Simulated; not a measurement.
Checking a run of the unnamed code on a (111) slab of CdSe (cut from a parent of space group no. 216; 16 atoms in the cell). The aim is a self-consistent single point with DFT, PBE, plane waves, PAW files.

Input as run:

Unnamed-code input:
```yaml
crystal:
  lattice:
    - [8.81429600, 0.00000000, 0.00000000]
    - [4.40714700, 7.63340400, 0.00000000]
    - [0.00000000, 0.00000000, 22.20420000]
  atoms:
    - { symbol: Cd, position: [0.83616400, 0.83616400, 0.36029200] }
    - { symbol: Cd, position: [0.33616400, 0.33616400, 0.36029200] }
    - { symbol: Cd, position: [0.83616400, 0.33616400, 0.36029200] }
    - { symbol: Cd, position: [0.33616400, 0.83616400, 0.36029200] }
    - { symbol: Cd, position: [0.50283100, 0.50283100, 0.51996000] }
    - { symbol: Cd, position: [0.00283100, 0.00283100, 0.51996000] }
    - { symbol: Cd, position: [0.50283100, 0.00283100, 0.51996000] }
    - { symbol: Cd, position: [0.00283100, 0.50283100, 0.51996000] }
    - { symbol: Se, position: [0.83616400, 0.83616400, 0.48004400] }
    - { symbol: Se, position: [0.33616400, 0.33616400, 0.48004400] }
    - { symbol: Se, position: [0.83616400, 0.33616400, 0.48004400] }
    - { symbol: Se, position: [0.33616400, 0.83616400, 0.48004400] }
    - { symbol: Se, position: [0.50283100, 0.50283100, 0.63970800] }
    - { symbol: Se, position: [0.00283100, 0.00283100, 0.63970800] }
    - { symbol: Se, position: [0.50283100, 0.00283100, 0.63970800] }
    - { symbol: Se, position: [0.00283100, 0.50283100, 0.63970800] }
basis:
  ecutwfc: 145.0
kpoints:
  mp_grid: { grid: [4, 4, 1] }
hamiltonian:
  xc: pbe
  pseudopotentials: { paw: { folder: ./paw }, kind: paw }
scf:
  occupations: { method: gaussian, width: 0.136 }
output:
  forces: true
  eigenvalues: true
  stress: true
```

Log, with long lists cut:

```
   [... lines left out ...]
WARN basis.ecutwfc = 145 eV is below the records' recommended cutoff, and the density's cutoff is lower with it unless basis.ecutrho_ratio is high enough to …
WARN dft: RAYON_NUM_THREADS=1 ignored (pool sized by the plan → 1); use --threads N
Pseudopotentials: kind: paw
Pseudopotential: Cd, paw, valence charge 20
Pseudopotential: Se, paw, valence charge 16
Crystal: 16 atoms, lattice volume = 1493.967 Å³
Basis set: ecut = 145 eV, 5929 PW (Γ), exchange–correlation on 72×72×180 points (8 copies of the dense FFT grid, shifted against one another)
Bands: 173, of which v1, the nominal top of the filled ones, is band 144 counted from 1 (143 counted from 0)
Symmetry: 24 space group operations
Space group: P3m1 (ITA 156), of the structure as read, at distance tolerance 1.1e-4 Å
k-points: 4 of 16 (time reversal used)
Initial density: superposition of atomic densities (neutral atoms: chi_scale 0, normalization atom)
Initial wavefunctions: pseudopotential atomic-orbital guess
Eigensolver: davidson
Functional: x = pbe(κ = 0.804, μ = 0.2195149727645171), c = pbe(β = 0.06672455060314922)
SCF iter   1: F=—  HF=-109299.096623 eV  |F-HF|=—  |Δ(HF+E_count)|=         —  Δρ=1.62e-1  dr2=4.09e2  ethr=3.10e-3  ⟨swp⟩=6.2  Hψ=2336  notcnv=0  defer=26
all-band conjugate gradients solve this SCF's bands
preconditioner: auto → Resta (q_TF=auto, 2.074 Å⁻¹)
   [... lines left out ...]
SCF iter  19: F=—  HF=-109114.531761 eV  |F-HF|=—  |Δ(HF+E_count)|=   1.49e-8  Δρ=1.81e-6  dr2=2.09e-7  ethr=6.80e-10  ⟨swp⟩=1.8  Hψ=625  notcnv=0  defer=77
SCF iter  20: F=—  HF=-109114.531761 eV  |F-HF|=—  |Δ(HF+E_count)|=   3.84e-8  Δρ=3.61e-6  dr2=1.14e-6  ethr=3.47e-11  ⟨swp⟩=28.2  Hψ=3483  notcnv=0  recentre
SCF iter  21: F=-109114.531761 eV  HF=-109114.531761 eV  |F-HF|=5.09e-10  |Δ(HF+E_count)|=   1.25e-8  Δρ=1.93e-7  dr2=1.21e-9  ethr=3.47e-11  ⟨swp⟩=2.0  Hψ=1606  notcnv=0
SCF 1 converged in 21 iterations: F = -109114.531761 eV  dr2 = 1.21e-9
Free energy (F): -109114.531761 eV
Internal energy: -109114.260506 eV  (E = F + TS)
E sigma→0 (E₀):  -109114.396134 eV
Entropy (-TS):   -0.271255 eV (-16.953 meV/atom)
Fermi energy:    -2.153902 eV
--- Forces (eV/Å), atoms counted from 1 ---
  atom   1  Cd    -0.00000000    -0.00000000    -1.28863833
  atom   2  Cd    -0.00000000    -0.00000000    -1.28863833
  atom   3  Cd    -0.00000000    -0.00000000    -1.28863833
  atom   4  Cd    -0.00000000    -0.00000000    -1.28863833
  atom   5  Cd     0.00000000     0.00000000     0.25138951
  atom   6  Cd     0.00000000     0.00000000     0.25138951
  atom   7  Cd     0.00000000     0.00000000     0.25138951
   [... lines left out ...]
  atom  16  Se     0.00000000     0.00000000     0.38777002
--- Stress (GPa, compression-positive) ---
        0.116390       0.000000       0.000000
        0.000000       0.116390       0.000000
        0.000000       0.000000       1.724776
  P = ⅓ Tr σ = 0.6525 GPa (6.525 kbar)
  The stress holds the Pulay correction. Without it, at fixed plane waves, as pw.x and ABINIT print it: P = -244.0299 GPa
```

**Question.** Is this run sound? If not, what is wrong?

**Answer.** The run is not sound. The fault is a basis or grid far too coarse for these potentials. Far below the cutoff that the potentials were made for, the basis cannot represent the orbitals near the nuclei, and energies, forces and above all the stress go wrong. To fix it, restore the cutoff that the potentials need and check convergence. The run converged in 21 iterations without an error; against the sound input the free energy goes up by 41.8 eV/atom and the largest force goes from 0.743 to 1.289 eV/Å.

The sound input it was made from differs as follows (other fixes are possible):
```diff
-  ecutwfc: 145.0
+  ecutwfc: 30.9 Ry
-  occupations: { method: gaussian, width: 0.136 }
+  occupations: { method: gaussian, width: 0.01 Ry }
```

With that input, the run converged in 14 iterations: free energy E − TS (on the zero of these files) -109783.8342 eV; Fermi level (on the code's own zero) -1.50 eV; pressure averaged over the cell with its vacuum -0.58 GPa; largest force (vector length) 0.743 eV/Å (DFT, PBE, plane waves, PAW files).

On the sound input: the starting cell comes from a database of computed structures (which also holds hypothetical and non-ambient phases and stackings), without a prior relaxation at this level. The slab is cut from that crystal, and its faces are unrelaxed. Its lattice was rescaled in the plane by a random factor within 2.5 % of one. Spin polarisation is off, though cut faces can carry moments; the slab shows no gap. The two faces of this cut differ, and no dipole correction was used.
